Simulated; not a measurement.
**ZnInGaO₄ (space group R3m, No. 160)**

This is a hypothetical ordered model of InGaZnO4, with Ga and Zn in separate layers; in the real crystal (R-3m) they share one site at random. The model has the trigonal space group R3m, hexagonal axes (No. 160), Pearson symbol hR7. Conventional cell: a = b = 3.356 Å, c = 26.111 Å, α = β = 90.00°, γ = 120.00°. In on 3a is coordinated by 6 O at 2.215–2.220 Å (octahedral). Ga on 3a is surrounded by 5 O at 1.938–1.997 Å (trigonal bipyramidal). Zn on 3a is coordinated by 4 O at 1.997–2.021 Å (tetrahedral). O1 on 3a sees 1 Ga at 1.997 Å and 3 Zn at 2.021 Å (tetrahedral). O2 on 3a sees 3 Ga at 1.938 Å (trigonal planar). O3 on 3a has 1 Ga at 1.980 Å and 3 In at 2.220 Å (tetrahedral). O4 on 3a sees 1 Zn at 1.997 Å and 3 In at 2.215 Å (tetrahedral). (Neighbours: up to the widest gap in distance over summed covalent radii, below 1.35, at either atom; cation-cation and far metal-metal contacts left out.)
(The calculation used a cell of 7 atoms; values per cell refer to that cell.)

Computed with PBE (plane waves to 420 eV, PAW, spin-orbit coupling left out). Settings: 11×11×11 k-points, 0.05 eV Fermi–Dirac smearing.

```json
{
  "volume_per_atom": "12.13 Å³",
  "density": "6.14 g/cm³",
  "band_gap": "1.11 eV, direct at Γ",
  "electron_mass": "0.17 mₑ along c, 0.19 mₑ across",
  "Lowest conduction-band minima above the VBM": "Γ 1.11 eV",
  "total_energy": "-2138.726 eV/atom (σ→0; compares only within this code and set-up)"
}
```

Effective masses come from finite differences of ±0.01 Å⁻¹. Stability against distortions was not tested.

The program is a code for electronic structure.
